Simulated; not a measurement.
# A computed series for InCuS2: point defects

The parent structure is a 16-atom supercell of InCuS2 in the chalcopyrite structure (space group I-42d, No. 122; a = 5.483 Å, c = 11.044 Å) at its relaxed geometry.

One neutral defect a cell, atoms relaxed at fixed cell.

The values are results of plane-wave PAW DFT at the PBEsol level (unnamed code 420 eV), scalar-relativistic without spin-orbit coupling, not measurements.

```csv
change,largest displacement of a host atom from its site in the perfect cell,pressure
perfect supercell,–,0.0 GPa
"S on a In site (antisite), symmetric start",0.13 Å,-0.6 GPa
O on a S site,[?],[?]
"S vacancy, unshaken start",0.63 Å,-1.6 GPa
B on a In site,0.66 Å,-4.9 GPa
H interstitial (started 2.20 Å from the nearest host atom),0.58 Å,0.6 GPa
```

Task: Complete the table.

Result: 
- O on a S site, largest displacement of a host atom from its site in the perfect cell: 0.50 Å
- O on a S site, pressure: -1.9 GPa

The cell is small, so the values are those of an ordered compound at a high defect concentration; dilute-limit values will differ. The mesh was chosen for an insulator and is coarse for the gapless case. The S antisite kept the symmetry of its start (C2) and may sit on a saddle. The S vacancy started from unshaken host sites, but its cell has no symmetry (P1); the substitutions and the interstitial started slightly shaken. No Hubbard U is applied. All runs are without spin polarisation, so a magnetic moment was not tried, even for the cells with an odd number of electrons (the S antisite and the H interstitial).
